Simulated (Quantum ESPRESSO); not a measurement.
Output of a Quantum ESPRESSO run (abridged):

```
     file Al.pbe-n-kjpaw_psl.1.0.0.UPF: wavefunction(s)  3S 3P renormalized
     file C.pbe-n-kjpaw_psl.1.0.0.UPF: wavefunction(s)  2S 2P renormalized
     Message from routine setup:
     using ibrav=0 with symmetry is DISCOURAGED, use correct ibrav instead
     G-vector sticks info
     --------------------
     sticks:   dense  smooth     PW     G-vecs:    dense   smooth      PW
     Sum         823     421    121                86203    30519    5065

     bravais-lattice index     =            0
     lattice parameter (alat)  =       5.4568  a.u.
     unit-cell volume          =     638.6051 (a.u.)^3
     number of atoms/cell      =            8
     number of atomic types    =            3
     number of electrons       =        66.00
     number of Kohn-Sham states=           40
     kinetic-energy cutoff     =      50.0000  Ry
     charge density cutoff     =     400.0000  Ry
     scf convergence threshold =      1.0E-10
     mixing beta               =       0.7000
     number of iterations used =            8  plain     mixing
     Exchange-correlation= SLA  PW   PBX  PBC
                           (   1   4   3   4   0   0   0)

     crystal axes: (cart. coord. in units of alat)
               a(1) = (   1.000000   0.000000   0.000000 )
               a(2) = (  -0.500000   0.866025   0.000000 )
               a(3) = (   0.000000   0.000000   4.538309 )

     reciprocal axes: (cart. coord. in units 2 pi/alat)
               b(1) = (  1.000000  0.577350 -0.000000 )
               b(2) = (  0.000000  1.154701  0.000000 )
               b(3) = (  0.000000 -0.000000  0.220346 )

     ./Al.pbe-n-kjpaw_psl.1.0.0.UPF
     Pseudo is Projector augmented-wave + core cor, Zval =  3.0
     Shape of augmentation charge: PSQ
     Using radial grid of 1135 points,  6 beta functions with:
     Q(r) pseudized with 0 coefficients

     ./v_pbe_v1.4.uspp.F.UPF
     Pseudo is Ultrasoft + core correction, Zval = 13.0
     Using radial grid of  853 points,  6 beta functions with:
     Q(r) pseudized with  8 coefficients,  rinner =    1.100   1.100   1.100
                                                       1.100   1.100

     ./C.pbe-n-kjpaw_psl.1.0.0.UPF
     Pseudo is Projector augmented-wave + core cor, Zval =  4.0
     Shape of augmentation charge: PSQ
     Using radial grid of 1073 points,  4 beta functions with:
     Q(r) pseudized with 0 coefficients

     atomic species   valence    mass     pseudopotential
     Al                3.00    26.98150     Al( 1.00)
     V                13.00    50.94150     V ( 1.00)
     C                 4.00    12.01100     C ( 1.00)

     24 Sym. Ops., with inversion, found (12 have fractional translation)

   Cartesian axes

     site n.     atom                  positions (alat units)
         1        Al     tau(   1) = (   0.0000000   0.5773503   1.1345771  )
         2        Al     tau(   2) = (   0.5000000   0.2886751   3.4037314  )
         3        V      tau(   3) = (   0.0000000   0.5773503   2.6611734  )
         4        V      tau(   4) = (   0.5000000   0.2886751   1.8771352  )
         5        V      tau(   5) = (   0.5000000   0.2886751   0.3920191  )
         6        V      tau(   6) = (   0.0000000   0.5773503   4.1462895  )
         7        C      tau(   7) = (   0.0000000   0.0000000   0.0000000  )
         8        C      tau(   8) = (   0.0000000   0.0000000   2.2691543  )

     number of k points=    16  Gaussian smearing, width (Ry)=  0.0200
                       cart. coord. in units 2pi/alat
        k(    1) = (   0.0000000   0.0000000   0.0000000), wk =   0.0204082
        k(    2) = (   0.0000000   0.0000000  -0.1101732), wk =   0.0204082
        k(    3) = (   0.0000000   0.1649572   0.0000000), wk =   0.1224490
   [... 13 lines left out ...]

     Dense  grid:    86203 G-vectors     FFT dimensions: (  36,  36, 160)

     Smooth grid:    30519 G-vectors     FFT dimensions: (  25,  25, 120)

     Initial potential from superposition of free atoms

     starting charge      65.9904, renormalised to      66.0000

     negative rho (up, down):  2.521E-03 0.000E+00

     Self-consistent Calculation

     iteration #  1     ecut=    50.00 Ry     beta= 0.70
     Davidson diagonalization with overlap
     ethr =  1.00E-02,  avg # of iterations =  2.0

     negative rho (up, down):  3.850E-03 0.000E+00

     total energy              =    -695.06850492 Ry
     estimated scf accuracy    <       2.29861796 Ry

     iteration #  2     ecut=    50.00 Ry     beta= 0.70
     Davidson diagonalization with overlap
     ethr =  3.48E-03,  avg # of iterations =  5.6

     negative rho (up, down):  3.187E-03 0.000E+00

     total energy              =    -694.43278157 Ry
     estimated scf accuracy    <      13.29560335 Ry

     iteration #  3     ecut=    50.00 Ry     beta= 0.70
     Davidson diagonalization with overlap
     ethr =  3.48E-03,  avg # of iterations =  4.4

     negative rho (up, down):  3.021E-03 0.000E+00

     total energy              =    -696.42698372 Ry
     estimated scf accuracy    <       0.42297710 Ry

   [... 12 blocks of this kind left out ...]

     iteration # 16     ecut=    50.00 Ry     beta= 0.70
     Davidson diagonalization with overlap
     ethr =  6.25E-13,  avg # of iterations =  5.1

     negative rho (up, down):  3.424E-03 0.000E+00

     total energy              =    -696.50514765 Ry
     estimated scf accuracy    <          3.5E-10 Ry

     iteration # 17     ecut=    50.00 Ry     beta= 0.70
     Davidson diagonalization with overlap
     ethr =  5.25E-13,  avg # of iterations =  2.2

     negative rho (up, down):  3.424E-03 0.000E+00

     End of self-consistent calculation

          k = 0.0000 0.0000 0.0000 (  3811 PWs)   bands (ev):

   -50.4099 -50.4099 -50.3531 -50.3530 -24.4577 -24.4553 -24.1287 -24.1261
   -24.0722 -24.0722 -24.0722 -24.0722 -24.0351 -24.0351 -24.0350 -24.0350
     1.3221   1.4152   4.8783   5.4858   7.3705   8.4169  10.7786  10.7786
    10.7815  10.7815  10.9509  11.8653  12.9609  13.3022  13.7177  13.7177
    13.7334  13.7334  14.5582  14.5582  14.5973  14.5973  15.3142  15.3142

          k = 0.0000 0.0000-0.1102 (  3776 PWs)   bands (ev):

   -50.4099 -50.4099 -50.3531 -50.3531 -24.4565 -24.4565 -24.1274 -24.1274
   -24.0722 -24.0722 -24.0722 -24.0722 -24.0351 -24.0351 -24.0351 -24.0351
     1.3673   1.3673   5.1428   5.1428   7.8983   7.8983  10.7801  10.7801
    10.7801  10.7801  11.4098  11.4098  13.1658  13.1658  13.7255  13.7255
    13.7255  13.7255  14.5772  14.5772  14.5772  14.5772  15.3408  15.3408

   [... 14 blocks of this kind left out ...]

     the Fermi energy is    13.9634 ev

!    total energy              =    -696.50514765 Ry
     estimated scf accuracy    <          5.4E-11 Ry
     smearing contrib. (-TS)   =      -0.01464951 Ry
     internal energy E=F+TS    =    -696.49049814 Ry

     The total energy is F=E-TS. E is the sum of the following terms:
     one-electron contribution =    -375.11963583 Ry
     hartree contribution      =     216.83585825 Ry
     xc contribution           =     -93.21846406 Ry
     ewald contribution        =    -363.25083279 Ry
     one-center paw contrib.   =     -81.73742371 Ry

     convergence has been achieved in  17 iterations

     negative rho (up, down):  3.424E-03 0.000E+00

     Forces acting on atoms (cartesian axes, Ry/au):

     atom    1 type  1   force =     0.00000000   -0.00000000    0.00000000
     atom    2 type  1   force =     0.00000000   -0.00000000    0.00000000
     atom    3 type  2   force =     0.00000000   -0.00000000   -0.00960287
     atom    4 type  2   force =     0.00000000    0.00000000    0.00960287
     atom    5 type  2   force =     0.00000000    0.00000000   -0.00960287
     atom    6 type  2   force =    -0.00000000   -0.00000000    0.00960287
     atom    7 type  3   force =     0.00000000    0.00000000   -0.00000000
     atom    8 type  3   force =     0.00000000    0.00000000    0.00000000

     Total force =     0.019206     Total SCF correction =     0.000006

     negative rho (up, down):  3.424E-03 0.000E+00
          total   stress  (Ry/bohr**3)                   (kbar)     P=       22.11
   0.00017962   0.00000000   0.00000000           26.42        0.00        0.00
   0.00000000   0.00017962   0.00000000            0.00       26.42        0.00
   0.00000000   0.00000000   0.00009165            0.00        0.00       13.48

   JOB DONE.
```

Q: Write an input that gives this output.

A: Other spellings and defaults could give the same log, and not every line can be read from it. The input that was run (DFT, PBE, plane waves, SSSP 1.1.2 efficiency (PBE) pseudopotentials):

```fortran
&control
  calculation = 'scf'
  prefix = 'alv2c'
  outdir = './work'
  pseudo_dir = './'
  tprnfor = .true.
  tstress = .true.
/
&system
  ibrav = 0
  nat = 8
  ntyp = 3
  ecutwfc = 50
  ecutrho = 400
  occupations = 'smearing'
  smearing = 'gaussian'
  degauss = 0.019992
/
&electrons
  conv_thr = 1e-10
  mixing_beta = 0.7
/
ATOMIC_SPECIES
Al    26.9815  Al.pbe-n-kjpaw_psl.1.0.0.UPF
V     50.9415  v_pbe_v1.4.uspp.F.UPF
C     12.0110  C.pbe-n-kjpaw_psl.1.0.0.UPF
ATOMIC_POSITIONS angstrom
Al    0.0000000000    1.6671566520    3.2762050000
Al    1.4438000127    0.8335783260    9.8286150000
V     0.0000000000    1.6671566520    7.6844043516
V     1.4438000127    0.8335783260    5.4204156484
V     1.4438000127    0.8335783260    1.1319943516
V     0.0000000000    1.6671566520   11.9728256484
C     0.0000000000    0.0000000000    0.0000000000
C     0.0000000000    0.0000000000    6.5524100000
K_POINTS automatic
7 7 2  0 0 0
CELL_PARAMETERS angstrom
   2.8876000254     0.0000000000     0.0000000000
  -1.4438000127     2.5007349780     0.0000000000
   0.0000000000     0.0000000000    13.1048200000
```

The starting cell comes from a database of computed structures (which also holds hypothetical and non-ambient phases and stackings), without a prior relaxation at this level. Spin polarisation is off.
